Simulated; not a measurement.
Results of PBEsol+SOC (plane waves, PAW) for BaS3 (P-42₁m, No. 113).

Run with plane-wave cutoff 520 eV, 6×6×8 k mesh (along the axes of the cell as run), Fermi–Dirac smearing 0.01 eV, PAW data made under PBE.

Cell (relaxed at this level):

```
CELL_PARAMETERS angstrom
      6.79200     0.00000     0.00000
      0.00000     6.79200     0.00000
      0.00000     0.00000     4.09959
ATOMIC_POSITIONS crystal
  Ba 0.00000 0.00000 0.00000
  Ba 0.50000 0.50000 0.00000
  S  0.00000 0.50000 0.20701
  S  0.50000 0.00000 0.79299
  S  0.18208 0.31792 0.48270
  S  0.68208 0.18208 0.51730
  S  0.31792 0.81792 0.51730
  S  0.81792 0.68208 0.48270
```

Q: What does this level give for the bulk modulus B0, band gap and pressure derivative B′ of the bulk modulus?

A: 
* **bulk modulus B0**: 40.7 GPa
* **band gap**: 1.31 eV (direct)
* **pressure derivative B′ of the bulk modulus**: 4.9

Note: the bulk modulus comes from volumes at which shape and atoms were relaxed.

The program is a code for electronic structure.
